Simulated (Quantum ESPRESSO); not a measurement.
## Quick settings and what they miss: the (001) slab of V2GeC (cut from a parent of space group no. 194; 8 atoms in the cell)

Self-consistent single point.

```
CELL_PARAMETERS angstrom
      2.94639     0.00000     0.00000
     -1.47319     2.55165     0.00000
      0.00000     0.00000    22.95170
ATOMIC_POSITIONS crystal
  V  0.66667 0.33333 0.52335
  V  0.33333 0.66667 0.42995
  V  0.33333 0.66667 0.26142
  V  0.66667 0.33333 0.69188
  Ge 0.66667 0.33333 0.34568
  Ge 0.33333 0.66667 0.60762
  C  0.00000 0.00000 0.47665
  C  0.00000 0.00000 0.73858
```

Level of theory: PBE, GBRV 1.5 ultrasoft (PBE) pseudopotentials (plane waves; Quantum ESPRESSO 7.5).

Base settings: ecutwfc = 50 Ry; ecutrho = 400 Ry; occupations = smearing; smearing = fermi-dirac; degauss = 0.0073499 Ry; mixing_mode = local-TF; potentials = {V: v_pbe_v1.4.uspp.F.UPF, Ge: ge_pbe_v1.4.uspp.F.UPF, C: c_pbe_v1.2.uspp.F.UPF}; K_POINTS = automatic 12 12 1 0 0 0; conv_thr = 1e-09 Ry; mixing_beta = 0.3.

Tight run (finer mesh or higher cutoff; not a proven limit): ecutwfc: 50 Ry → 70 Ry; ecutrho: 400 Ry → 560 Ry; conv_thr: 1e-09 Ry → 7.3e-11 Ry; K_POINTS: automatic 12 12 1 0 0 0 → automatic 17 17 1 0 0 0. It gave Fermi level (on the code's own zero) 6.28 eV; pressure averaged over the cell with its vacuum 1.12 GPa; largest force (vector length) 3.276 eV/Å.

Quick runs, as changes from the base:
- A: the base itself
- B: ecutwfc: 50 Ry → 25 Ry; ecutrho: 400 Ry → 200 Ry; smearing: fermi-dirac → methfessel-paxton; degauss: 0.0073499 Ry → 0.0147 Ry; K_POINTS: automatic 12 12 1 0 0 0 → automatic 4 4 1 0 0 0
- C: ecutwfc: 50 Ry → 30 Ry; ecutrho: 400 Ry → 240 Ry; degauss: 0.0073499 Ry → 0.0099958 Ry; K_POINTS: automatic 12 12 1 0 0 0 → automatic 3 3 1 0 0 0
- D: ecutwfc: 50 Ry → 40 Ry; ecutrho: 400 Ry → 320 Ry; smearing: fermi-dirac → methfessel-paxton; degauss: 0.0073499 Ry → 0.019992 Ry; pseudopotentials: {V: v_pbe_v1.4.uspp.F.UPF, Ge: ge_pbe_v1.4.uspp.F.UPF, C: c_pbe_v1.2.uspp.F.UPF} → {V: v_lda_v1.4.uspp.F.UPF, Ge: ge_lda_v1.4.uspp.F.UPF, C: c_lda_v1.2.uspp.F.UPF}; K_POINTS: automatic 12 12 1 0 0 0 → automatic 6 6 1 0 0 0 [LDA (PZ)]
- E: ecutwfc: 50 Ry → 35 Ry; ecutrho: 400 Ry → 280 Ry; conv_thr: 1e-09 Ry → 7.3e-06 Ry; pseudopotentials: {V: v_pbe_v1.4.uspp.F.UPF, Ge: ge_pbe_v1.4.uspp.F.UPF, C: c_pbe_v1.2.uspp.F.UPF} → {V: v_lda_v1.4.uspp.F.UPF, Ge: ge_lda_v1.4.uspp.F.UPF, C: c_lda_v1.2.uspp.F.UPF}; K_POINTS: automatic 12 12 1 0 0 0 → automatic 8 8 1 0 0 0 [LDA (PZ)]
- F: ecutwfc: 50 Ry → 30 Ry; ecutrho: 400 Ry → 240 Ry; K_POINTS: automatic 12 12 1 0 0 0 → automatic 6 6 1 0 0 0

Energies are extrapolated to zero smearing width, which holds to low order in the width alone (under cold and Methfessel-Paxton smearing the free energy itself is taken).

Dashes: energy of D, E, another energy zero.

† marks runs with another functional, U, potentials or spin treatment: their distance from the tight run is not a convergence error alone.

The count of work is k-points × plane waves × bands × iterations; it is no time. Core times come from one kind of shared machine and are given to one figure; runs under 30 s give none.

The starting cell comes from a database of computed structures (which also holds hypothetical and non-ambient phases and stackings), without a prior relaxation at this level. The slab is cut from that crystal, and its faces are unrelaxed. Its lattice was rescaled in the plane by a random factor within 2.5 % of one. Spin polarisation is off. The two faces of this cut differ, and no dipole correction was used. In the base run, forces exceed 1 eV/Å.

```csv
run,energy less tight (meV/atom),largest miss in a force vector (eV/Å),count of work / tight,core time / tight (rough)
A,1.2,0.016,0.31,0.3
B,909.7,0.484,0.029,0.05
C,94.6,0.451,0.026,0.06
D†,–,0.597,0.089,0.1
E†,–,0.545,0.062,0.07
F,116.6,0.066,0.054,0.06
```

Among the runs at the tight run's level, the energy misses run from 1.2 to 909.7 meV/atom.
